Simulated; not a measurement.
Start from Ba in the bcc (W type) structure (space group Im-3m, No. 229; a = 4.8819 Å; relaxed with 0.1 eV smearing). Axes: x, y, z lie along the cube axes.

The values are results of PBEsol (PAW; 420 eV plane waves; no SOC), not measurements.

Strains are applied to the cell and any free atomic positions relax.

One change was made to it. Results:

| quantity | base | after |
|---|---|---|
| pressure (mean of the normal stresses, compression positive) | 0.0 GPa | -0.1 GPa |
| shortest interatomic distance | 4.228 Å | 4.242 Å |
| band gap | zero | zero |

Question: Name the change that was made.
A. uniaxial strain ε_zz = +1.00 %
B. uniaxial strain ε_zz = +2.00 %
C. uniaxial strain ε_zz = −3.00 %

Answer: A, uniaxial strain ε_zz = +1.00 %. For comparison, the shortest interatomic distance in the other runs: uniaxial strain ε_zz = +2.00 % gives 4.256 Å; uniaxial strain ε_zz = −3.00 % gives 4.186 Å.

No phonon test of stability was made.
